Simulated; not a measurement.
Take K2S in the anti-fluorite structure (space group Fm-3m, No. 225) as the base.

```xyz
3
Lattice="0.0000 3.7311 3.7311 3.7311 0.0000 3.7311 3.7311 3.7311 0.0000" Properties=species:S:1:pos:R:3 pbc="T T T"
S      0.0000     0.0000     0.0000
K      1.8655     1.8655     1.8655
K      5.5966     5.5966     5.5966
```

Cartesian axes are those of the cell as printed.

Level of theory: PBE, PAW, cutoff 420 eV, no spin-orbit coupling.

Strains are applied to the cell and any free atomic positions relax; under biaxial strain the out-of-plane vector relaxes too.

One change was made to it. Results:

```csv
quantity,base,after
"pressure (mean of the normal stresses, compression positive)",0.1 kbar,10.6 kbar
band gap,2.32 eV,2.42 eV
energy relative to the base (free energy F),0 meV/atom,+10 meV/atom
```

Name the change that was made.
A. uniaxial strain ε_xx = −3.11 %
B. uniaxial strain ε_xx = −5.14 %
C. biaxial strain +1.11 %, plane normal [110], relaxed out of plane

B, uniaxial strain ε_xx = −5.14 %. For comparison, the energy relative to the base in the other runs: uniaxial strain ε_xx = −3.11 % gives +3.7 meV/atom; biaxial strain +1.11 %, plane normal [110], relaxed out of plane gives +0.9 meV/atom.

A biaxial case was relaxed in a doubled cell and then solved in the primitive one. Stability against distortions was not tested.
